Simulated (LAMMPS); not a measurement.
Twist boundaries about [110] in Cu (fcc) at 0 K, each the lowest of many starting structures.

Model: classical force field (static), pair style eam/alloy, file CuNi.eam.alloy, run in LAMMPS.

```csv
rotation (°),energy,Σ,excess volume,plane
70.5,0.687 J/m²,3,0.10 Å,(110)
109,0.687 J/m²,3,0.10 Å,(110)
141,0.884 J/m²,9,0.25 Å,(110)
```

Caution (row 141): the lowest energy was reached by under three starts, so a lower structure may have been missed.
